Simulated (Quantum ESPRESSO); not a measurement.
Sensitivity of a calculation on BaBi2O5 (P4/mmm, 8 atoms in the cell) to its settings

```xyz
8
Lattice="4.1148 0.0000 0.0000 0.0000 4.1148 0.0000 0.0000 0.0000 9.2083" Properties=species:S:1:pos:R:3 pbc="T T T"
Ba     0.0000     0.0000     4.6042
Bi     2.0574     2.0574     2.0527
Bi     2.0574     2.0574     7.1556
O      0.0000     2.0574     2.8295
O      0.0000     2.0574     6.3788
O      2.0574     0.0000     2.8295
O      2.0574     0.0000     6.3788
O      2.0574     2.0574     0.0000
```

Base run A: LDA (PW92), PseudoDojo standard norm-conserving (LDA) pseudopotentials (Quantum ESPRESSO 7.5), self-consistent single point.

Its settings: ecutwfc = 85 Ry; occupations = smearing; smearing = cold; degauss = 0.0073499 Ry; potentials = {Ba: Ba.upf, Bi: Bi.upf, O: O.upf}; K_POINTS = automatic 5 5 2 0 0 0; conv_thr = 1e-10 Ry; mixing_beta = 0.4.

The starting cell comes from a database of computed structures (which also holds hypothetical and non-ambient phases and stackings), without a prior relaxation at this level. Its lattice was rescaled by a random factor within 2.5 % of one. The run gives no clean gap (levels at the Fermi energy touch, overlap or are partly filled at this smearing), which alone does not show that the compound is a metal. Without a gap this mesh is coarse (it stands for a supercell whose shortest vector is 18 Å).

ΔF is the free energy per atom less that of run A. A dash stands where there is no value to compare (another energy zero or no entropy term, no result, no spin, no clean gap, or a mesh too coarse for one). Absolute energies have different zeros for different potentials, functionals, Hubbard and dispersion terms and are not compared across them.

| run | change | ΔF (meV/atom) | pressure (GPa) | largest force (eV/Å) | k-points |
|---|---|---|---|---|---|
| A | base | 0.00 | -1.53 | 0.237 | 12 |
| B | ecutrho: default → 680 Ry | 0.00 | -1.53 | 0.237 | 12 |
| C | nosym: default → true | 0.00 | -1.53 | 0.237 | 26 |
| D | conv_thr: 1e-10 Ry → 7.3e-14 Ry | 0.00 | -1.53 | 0.237 | 12 |
| E | ecutwfc: 85 Ry → 149 Ry | -0.26 | -1.52 | 0.237 | 12 |
| F | input_dft: default → pz; potentials: PseudoDojo fully relativistic norm-conserving (PBE) [LDA (PZ)] | – | -0.78 | 0.219 | 12 |
| G | degauss: 0.0073499 Ry → 0.0036749 Ry | -0.20 | -1.54 | 0.230 | 12 |
| H | K_POINTS: automatic 5 5 2 0 0 0 → automatic 5 5 2 1 1 1 | -4.9 | -1.57 | 0.178 | 6 |
| I | occupations: smearing → tetrahedra_lin; smearing: cold → default; degauss: 0.0073499 Ry → default | 12.6 | -1.28 | 0.177 | 12 |
| J | input_dft: default → vdw-df2; potentials: PseudoDojo standard norm-conserving (PBE) [vdW-DF2] | – | 10.51 | 0.254 | 12 |

Run J against A: The pressure goes from -1.53 to 10.51 GPa and the largest force goes from 0.237 to 0.254 eV/Å.

Run F against A: The pressure goes from -1.53 to -0.78 GPa and the largest force goes from 0.237 to 0.219 eV/Å.

Run H against A: The free energy falls by 4.9 meV/atom, the pressure stays near -1.57 GPa while the zz stress (positive for compression) goes from -1.77 to -0.82 GPa and the largest force goes from 0.237 to 0.178 eV/Å.
